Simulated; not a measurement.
O on the 1x1 (0001) surface of W2C (cut with top plane 3 W), one in a 1x1 cell: adsorption energies (eV for each) against ½ O2(g) (plane waves, PAW). Structures relaxed with PBE; the other functionals are single points on them, with slab and gas at the same level. No dispersion, zero-point or thermal terms. Rows are starts at which the adsorbate stayed; left out, since it moved away, changed or didn't bind there, or the run didn't converge: bridge W-W (span 2.9 Å).

Host crystal: W2C, a metal or without a clear band gap (PBE).

Model: 18-atom slab, 7.0 Å thick at the start under the adsorbate (thin: gaps and levels are the slab's own), 6x6x1 mesh, Fermi-Dirac 0.1 eV, dipole correction, 8 atoms held, the rest relaxed; each run with such symmetry as its start has; spin where the adsorbate may keep a moment, no spin-orbit, no U, no dispersion correction.

```tsv
site	PBE	RPBE
top W	-3.12	-3.01
over C at depth 1.1 Å	-3.53	-3.27
hollow W-W-W over W at depth 2.3 Å	-4.00	-3.70
hollow W-W-W over C at depth 3.5 Å	-4.74	-4.44
```

RPBE moves the energies by 0.24 eV on average against PBE and puts 'hollow W-W-W over C at depth 3.5 Å' lowest, as PBE does.

The program is a first-principles code.
